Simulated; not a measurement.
**Effect of tensor shear ε_xz = +1.71 % on WC**

Start from WC (space group P-6m2, No. 187; a = 2.922 Å, c = 2.846 Å; relaxed with 0.1 eV smearing). Axes: x lies along a and z along c of the hexagonal cell.

The change: tensor shear ε_xz = +1.71 % (engineering shear γ = 0.0342), atoms relaxed at fixed cell.

The values are results of PBE (plane waves to 420 eV, PAW, no spin-orbit coupling), not measurements. Settings: 23×23×20 k-points, 0.1 eV Fermi–Dirac smearing.

The volume per atom is nearly the same (10.53 Å³ against 10.52 Å³) and the space group goes from P-6m2 (No. 187) to C2 (No. 5). The energy increases by 11 meV/atom and the pressure (mean of the normal stresses, compression positive) goes from zero to 0.5 GPa. The band gap remains zero and the stress (xx, yy, zz, yz, xz, xy; compression positive) comes out as (0.6, 0.4, 0.5, 0.0, -10.2, 0.0) GPa.

Cost of the whole job for the changed cell (relaxation, final SCF and bands): roughly 2.5 core-minutes.

The cells carry an imposed strain or load. Stability against distortions was not tested. All final runs are without spin polarisation.

The program is a quantum-chemistry and plane-wave code.
